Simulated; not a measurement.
Step 1 of the relaxation of Si on the C site in 2H silicon carbide, charge +2: positions (Å) and forces (eV/Å). All values below come from PBE, PAW (plane waves to 420 eV). 2×2×2 shifted k-points, no spin polarisation. The relaxation began from the geometry relaxed at the charge before, with small random moves. Other starts of this defect can end lower.

```
96
Lattice="9.2765 0.0000 0.0000 0.0000 10.7116 0.0000 0.0000 0.0000 10.1479" Properties=species:S:1:pos:R:3:forces:R:3 pbc="T T T"
Si    -0.0139     1.7565    -0.2877    0.3005    0.1948   -0.7426
Si    -0.0235     3.8296     2.6261    0.8734    0.0633    1.0561
Si     1.7786     0.7714     2.6325   -0.2796   -0.5342    1.1852
Si     1.5127     4.4883    -0.0123    0.8048   -0.2717    0.2486
Si     0.0022     1.7821     1.8463    0.2361    0.2467    0.6134
C      0.0206     3.6500     4.5310   -0.6327   -0.4661   -0.8413
C      1.5828     0.8845     4.5393   -0.0473   -0.1278   -0.9635
C      1.5571     4.5482     1.9222    0.0767   -0.8276   -0.4699
Si    -0.0040     1.8247     5.0744    0.1715   -0.5595   -0.0608
Si     0.0008     3.6073     7.5673    0.0290   -0.1213    0.1468
Si     1.5689     0.8753     7.5649    0.1573   -0.0074    0.1612
Si     1.5689     4.4845     5.1048    0.3777    0.2785    0.1665
C      0.0020     1.7861     6.9730   -0.1210    0.1299    0.1026
C      0.0166     3.5883     9.4641   -0.5922    0.4198   -0.2618
C      1.5966     0.8632     9.4786   -0.3238    0.5091   -0.8332
C      1.5659     4.4777     6.9908    0.0176   -0.0108   -0.0441
Si     0.0002     7.1418     0.0103    0.1574    0.3226   -0.1271
Si     0.0046     8.8845     2.5392    0.1845    0.9191    0.1887
Si     1.5701     6.2925     2.5491   -0.1128    0.2313    0.2640
Si     1.5615     9.8424    -0.0354   -0.0137   -0.8107    0.5014
C      0.0012     7.1404     1.9130    0.0553   -0.3240   -0.1660
C      0.0035     8.9318     4.4440    0.1077   -0.2628   -0.1083
C      1.5523     6.2572     4.4478    0.0985    0.1348    0.0385
C      1.5960     9.7864     1.8839   -0.4997   -0.3056    0.1390
Si     0.0044     7.1390     5.0877   -0.0535    0.0771   -0.0617
Si     0.0034     8.9128     7.6216   -0.0017    0.1329    0.1551
Si     1.5498     6.2537     7.6216    0.0393    0.1998   -0.0930
Si     1.5579     9.7900     5.1041   -0.1406    0.1326   -0.0523
C     -0.0025     7.1398     6.9871    0.0688   -0.1432    0.0451
C      0.0047     8.9329     9.5329   -0.1260    0.0003   -0.0090
C      1.5473     6.2631     9.5235   -0.1094   -0.0099   -0.0736
C      1.5545     9.7918     6.9846   -0.1153    0.0439    0.1090
Si     3.0708     1.8088    -0.0017    0.7703   -0.4175    0.0263
Si     3.0652     3.5751     2.5723    0.4777    0.1142   -0.3767
Si     4.6407     0.8808     2.5424    0.3980   -0.0276    0.2484
Si     4.6401     4.4618     0.0150    0.0239   -0.0334   -0.0402
C      3.1349     1.7721     1.9289   -0.1687    0.8841   -0.6942
C      3.0958     3.5693     4.4521   -0.0868    0.0910    0.1320
C      4.6455     0.8909     4.4460   -0.0596    0.1047   -0.1685
C      4.6397     4.4453     1.9154   -0.2965    0.1431    0.1577
Si     3.1168     1.8024     5.1036    0.0192   -0.0550    0.1338
Si     3.1008     3.5805     7.6274   -0.0898   -0.1580    0.0234
Si     4.6428     0.8968     7.6206   -0.1620   -0.2049    0.0084
Si     4.6396     4.4623     5.0890   -0.0051    0.0783    0.0340
C      3.1049     1.7985     6.9841    0.0932    0.0577    0.0889
C      3.0949     3.5763     9.5306   -0.3469    0.2605    0.1788
C      4.6436     0.8924     9.5158   -0.1163    0.2861    0.2033
C      4.6371     4.4608     6.9920    0.1131    0.0375   -0.0830
Si     3.0979     7.1411    -0.0028    0.1433   -0.0024    0.0280
Si     3.1253     8.8903     2.5397   -0.0073    0.1025    0.2250
Si     4.6361     6.2289     2.5486    0.0828   -0.0993    0.0118
Si     4.6364     9.8197     0.0015    0.1452    0.1296   -0.0699
C      3.1170     7.1317     1.9028   -0.0432    0.1133   -0.0822
C      3.1010     8.9232     4.4491    0.0678   -0.0363   -0.2399
C      4.6381     6.2387     4.4473    0.0115    0.0728    0.0411
C      4.6417     9.8261     1.9106    0.0053   -0.1886   -0.1190
Si     3.1016     7.1423     5.0910   -0.0257   -0.0494   -0.0488
Si     3.1020     8.9202     7.6230    0.1504    0.0168   -0.0997
Si     4.6370     6.2445     7.6150    0.0733    0.0576    0.1140
Si     4.6425     9.8232     5.0817    0.0257   -0.1486    0.1770
C      3.1036     7.1449     6.9853   -0.1795   -0.1225    0.1024
C      3.1047     8.9263     9.5197   -0.1191   -0.0697   -0.0398
C      4.6462     6.2433     9.5223   -0.0955   -0.0489    0.0011
C      4.6430     9.8181     6.9827    0.0101    0.1646   -0.0221
Si     6.2132     1.7997    -0.0350   -0.5130   -0.4117    0.2612
Si     6.1710     3.5798     2.5793    0.2030   -0.0244   -0.7281
Si     7.5364     0.7809     2.6485   -0.7342   -0.8757   -0.0514
Si     7.7357     4.5064    -0.0224    0.0954   -1.0711    0.3132
C      6.1432     1.8105     1.8760    0.3982   -0.2648    0.4237
C      6.1946     3.5737     4.4470   -0.1041   -0.1066    0.2755
C      7.7164     0.8384     4.4983   -0.3667    0.9336    0.0995
C      7.7239     4.4953     1.9097   -0.9734    0.4773   -0.3992
Si     6.1619     1.8007     5.0983    0.3280   -0.2453    0.0231
Si     6.1841     3.5776     7.6296   -0.1031    0.0526   -0.0782
Si     7.7072     0.8730     7.5571    0.0057   -0.1011    0.1756
Si     7.7086     4.4854     5.1004    0.1134    0.2955    0.1432
C      6.1697     1.8020     6.9825    0.1269   -0.0299   -0.0309
C      6.1944     3.5709     9.5293    0.0755    0.3680   -0.0906
C      7.7015     0.8350     9.4572   -0.2071    0.5272   -0.3928
C      7.7088     4.4809     6.9877    0.0799   -0.0477    0.0030
Si     6.1860     7.1391     0.0014   -0.2186    0.1342   -0.0541
Si     6.1579     8.8948     2.5451   -0.1554   -0.0832    0.2063
Si     7.7095     6.2910     2.5395    0.0743   -0.1070    0.2909
Si     7.7153     9.8194     0.0239    0.1408   -0.5508   -0.7475
C      6.1632     7.1403     1.9033   -0.0298   -0.2462   -0.0660
C      6.1821     8.9172     4.4427   -0.1130    0.0733   -0.0518
C      7.7266     6.2636     4.4426   -0.0535   -0.0327    0.0056
C      7.6931     9.7278     1.8909    0.3577    0.9526    0.6117
Si     6.1748     7.1418     5.0860    0.0685   -0.0851    0.0595
Si     6.1852     8.9217     7.6163   -0.1138    0.0400    0.1224
Si     7.7251     6.2602     7.6233    0.0001    0.0509   -0.2040
Si     7.7290     9.7834     5.0972    0.0853   -0.1932    0.1272
C      6.1777     7.1438     6.9901    0.0713   -0.0903   -0.0739
C      6.1767     8.9235     9.5222    0.1131   -0.0531   -0.0193
C      7.7350     6.2543     9.5228    0.0031    0.4039   -0.0642
C      7.7372     9.7942     6.9840   -0.0497    0.0045   -0.1538
```

The cell's energy here lies 0.47 eV above the relaxed end, reached after 5 steps.
